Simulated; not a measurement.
The parent structure is C in the diamond structure (space group Fd-3m, No. 227; a = 3.554 Å). Axes: x, y, z lie along the cube axes.

Calculations: PBEsol, scalar-relativistic without spin-orbit coupling.

For the base:

- Valence-band top at Γ = 0.00, 0.00, 0.00 eV
- Smallest direct gap = 5.57 eV
- Band gap = 4.03 eV

Perturbation: compressive biaxial strain of 2.00 % in the plane normal to [001], as in epitaxy on a mismatched substrate; the out-of-plane cell vector and the atoms relax.

Question: Estimate the effect on the valence-band top at Γ.

Answer: The valence-band top at Γ (three highest levels, from the VBM) becomes 0.00, 0.00, -0.41 eV (base: 0.00, 0.00, 0.00 eV).

Question: Estimate the effect on the smallest direct gap.

Answer: The smallest direct gap shrinks by 0.14 eV to 5.43 eV.

Question: How does this affect the band gap?

Answer: The band gap falls by 0.26 eV (4.03 eV → 3.77 eV).

Semilocal Kohn–Sham gaps tend to fall short of experiment. No phonon test of stability was made.
